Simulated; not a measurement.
Structures of equal composition on the (111)A surface of zinc-blende GaAs (Ga plane on top): 2x2 As adatom at H3; 2x2 As adatom at T1; 2x2 As adatom at T4. The slabs share one bottom face, and each structure is named by its start. These are constructed structures in small cells; real faces may alloy, dewet or reconstruct in larger ones, and not all known structures of the face are among them. Slabs of about 14 Å, Fermi-Dirac smearing of 0.025 eV. Bottom of the slabs: H caps. Relaxed from the named starts with such symmetry as they have, on meshes of like density; energies extrapolated to zero smearing; spin only where a row says so; no spin-orbit coupling, no U. Brackets mark spin-polarised runs, whose order is one that fits the cell. Where a second, spin-polarised start was run, the lower counts.

These are r2SCAN, at the PBE geometry (plane waves to 500 eV, PAW) values and carry that method's errors.

**Question.** Put the candidates in order of energy per 1x1 cell, lowest first, for r2SCAN, at the PBE geometry.

**Answer.** 2x2 As adatom at H3 (0.000 eV, gap 0.49 eV on the mesh), 2x2 As adatom at T4 (0.052 eV (1 As–As bonds broke), gap 0.54 eV on the mesh), 2x2 As adatom at T1 (0.608 eV, no gap on the mesh)
